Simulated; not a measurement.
# What uniaxial strain ε_zz = +2.50 % does to C

The parent structure is C in the diamond structure (space group Fd-3m, No. 227; a = 3.560 Å). Axes: x, y, z lie along the cube axes.

The change: the cell is stretched by 2.50 % along z with no lateral relaxation, atoms relaxed at fixed cell.

Calculations: r2SCAN, spin-orbit coupling left out. Γ-centred 16×16×16 mesh, Fermi–Dirac width 0.05 eV.

```csv
quantity,base,changed,shift
volume per atom,5.64 Å³,5.78 Å³,+0.14 Å³
shortest interatomic distance,1.542 Å,1.555 Å,+0.013 Å
energy relative to the base (free energy F),0 meV/atom,+12 meV/atom,+12 meV/atom
"pressure (mean of the normal stresses, compression positive)",0.01 GPa,-10.60 GPa,-10.61 GPa
band gap,4.36 eV,3.98 eV,-0.38 eV
gap character,–,"indirect, Γ → Γ–X (75 % along)",–
smallest direct gap,5.90 eV,5.59 eV,-0.31 eV
electron mass,"1.8 mₑ along k, 0.28 mₑ across (off the special points)","1.5 mₑ along k, 0.28 mₑ across (off the special points)",–
"valence-band top at Γ (three highest levels, from the VBM)","0.00, 0.00, 0.00 eV","0.00, 0.00, -0.40 eV",–
"valley order (the lowest conduction-band minima on the path, energy above the VBM, named in the base's zone)","a point along ⟨100⟩, about 1.3 Å⁻¹ from Γ 4.36 eV","a point along [100], about 1.3 Å⁻¹ from Γ 3.98 eV; a point along [001], about 1.3 Å⁻¹ from Γ 4.58 eV",–
"stress (xx, yy, zz, yz, xz, xy; compression positive)",–,"(-2.46, -2.46, -26.89, 0.00, 0.00, 0.00) GPa",–
```

Final structure:

```
C
1.0
    0.00000     1.78014     1.82464
    1.78014     0.00000     1.82464
    1.78014     1.78014     0.00000
C
2
Direct
  0.00000   0.00000   0.00000
  0.25000   0.25000   0.25000
```

Cost of the whole job for the changed cell (relaxation, final SCF and bands): very roughly 19 core-seconds.

Masses are band curvatures over ±0.01 Å⁻¹ around the edge. The conduction-band edge is the lowest point sampled on the band path, which is twice as fine for the base, so the difference in electron mass along k may come from this sampling and shouldn't be read as an effect of strain. Along k means along the line from Γ to the band edge. Whether these cells are dynamically stable was not tested. k-point labels follow each cell's own Brillouin zone.
